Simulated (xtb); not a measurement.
xtb 6.7.1, GFN1-xTB: [CH2]CO[Si](C)(OCC)OCC, charge 0, multiplicity 2, 28 atoms. The geometry is a generated start, not checked to be a minimum at this level.

```yaml
method: GFN1-xTB
"--acc": 1 (default)
"--etemp (K)": 300 (default)
detailed input (--input): "none: ANC optimiser, Lindh (1995) Hessian, microcycle=20, maxdispl=1.0, hlow=0.01 (default)"
basis_functions: 84
valence_electrons: 67
```

```xyz
28

C     -2.3133     3.0666    -1.0255
C     -1.0037     2.4228    -0.8875
O     -1.0775     1.2890    -0.0632
Si     0.1458     0.3788     0.4944
C      1.2492     1.2012     1.8029
O     -0.5098    -0.8822     1.2743
C     -1.6687    -1.6119     0.9427
C     -1.7916    -2.8108     1.8712
O      0.9887    -0.0218    -0.8506
C      2.1553    -0.8042    -0.9410
C      2.5593    -0.9379    -2.4014
H     -3.1612     2.6681    -0.5084
H     -2.4255     3.9072    -1.6794
H     -0.2581     3.1285    -0.4760
H     -0.6054     2.1214    -1.8741
H      2.0570     1.7593     1.3386
H      0.6869     1.8898     2.4246
H      1.6938     0.4602     2.4594
H     -1.6151    -1.9400    -0.1016
H     -2.5389    -0.9541     1.0475
H     -0.9370    -3.4708     1.7463
H     -2.7020    -3.3604     1.6471
H     -1.8200    -2.4744     2.9041
H      1.9671    -1.7922    -0.5026
H      2.9575    -0.3270    -0.3652
H      3.4677    -1.5287    -2.4843
H      2.7340     0.0461    -2.8288
H      1.7655    -1.4225    -2.9635
```

Charge 0 and multiplicity 2 are set for this test and not shown to be the ground state. GFN-xTB has no spin term: --uhf 1 sets the occupations alone.

The structure is relaxed from this start with --opt LEVEL for the levels crude, sloppy, loose, lax, normal, tight, vtight, extreme, once each. Up to the end of the extreme run atoms move by at most 1.4 Å along an axis.

**Question.** What is the loosest level that ends within 1 meV of the extreme run, and how many cycles does it take?

**Answer.** vtight: 155 cycles against 163, ending 0.017 meV above.

```csv
level,cycles,energy above the extreme run (meV),gradient norm (eV/Å)
crude,13,16,0.29
sloppy,14,13,0.27
loose,15,12,0.18
lax,19,9.4,0.12
normal,23,8.6,0.047
tight,69,4.4,0.0098
vtight,155,0.017,0.0032
extreme,163,—,0.0016
```
